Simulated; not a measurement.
## Point defect Se on the P site in zinc-blende GaP

All values below come from PBE, PAW (plane waves to 420 eV). The supercell holds 64 host sites (2×2×2 repeats of a cell of 8 atoms), with a 2×2×2 shifted k-point sampling for the final energies. Site at the start: the P site. Energies of charged states are corrected for periodic images (point charge plus alignment at distant sites). Dielectric constants: PBE linear response of the host. Host gap at this level: 1.57 eV. Finite-size and sampling errors can reach tenths of an eV here. The semilocal functional narrows the gap, so deep levels can fall outside it. Spin–orbit coupling is left out. Each state is the lowest found from its start.

Formation energies E_f are given with the Fermi level at the valence-band maximum. Chemical conditions: Ga-rich (Δμ(P) = -0.86 eV, Δμ(Se) = -1.19 eV, bounded by GaSe (P6_3/mmc); only phases computed here count, gases as isolated molecules at 0 K); P-rich (Δμ(P) = 0.00 eV, Δμ(Se) = -0.40 eV, bounded by Ga2Se3 (Cc); only phases computed here count, gases as isolated molecules at 0 K). Reference phases: P: black phosphorus, Se: trigonal Se.

Charges with a result: +1, 0, −1. Others weren't obtained, and one of them could lie lower, also by skipping a charge.

| charge | moment (μB) | largest move off a lattice site (Å) | image correction with alignment (eV) | E_f, Ga-rich (eV) | E_f, P-rich (eV) |
|---|---|---|---|---|---|
| +1 | not spin-polarised | 0.17 | 0.20 | -0.30 | -0.22 |
| 0* | quenched | 0.17 | – | – | – |
| −1* | not spin-polarised | 0.16 | – | – | – |

* At this level the carrier isn't localised at the defect: at charge 0 electrons occupy the conduction band; at charge −1 electrons occupy the conduction band. Such a state is shallow or no state of the defect, and this cell gives it no level.

Starting moments that weren't kept: charge 0 began with 1 μB and ended with 0.0.

No other site or start that was run ended lower by more than 0.1 eV.
